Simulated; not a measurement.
# A computed series for KBr: thickness series

Start from KBr in the rock salt structure (space group Fm-3m, No. 225; a = 6.550 Å). Axes: x, y, z lie along the cube axes.

Free-standing slabs (2 atom(s) a layer) normal to the z axis with 15 Å of vacuum; in-plane cell held at bulk.

The values are results of PBEsol (PAW, without spin-orbit coupling), not measurements.

Computed cases, in order: 1 layer; 2 layers; 3 layers; 4 layers; 5 layers; 6 layers; 7 layers.

**Question.** Between which two neighbouring cases does the gap turn between direct and indirect?

**Answer.** Between 1 layer (4.38 eV, indirect, M → Γ) and 2 layers (4.47 eV, direct at Γ). The whole series: 1 layer: 4.38 eV, indirect, M → Γ; 2 layers: 4.47 eV, direct at Γ; 3 layers: 4.41 eV, direct at Γ; 4 layers: 4.40 eV, direct at Γ; 5 layers: 4.39 eV, direct at Γ; 6 layers: 4.38 eV, direct at Γ; 7 layers: 4.37 eV, direct at Γ.

Whether these cells are dynamically stable was not tested. k-point labels follow each cell's own Brillouin zone.
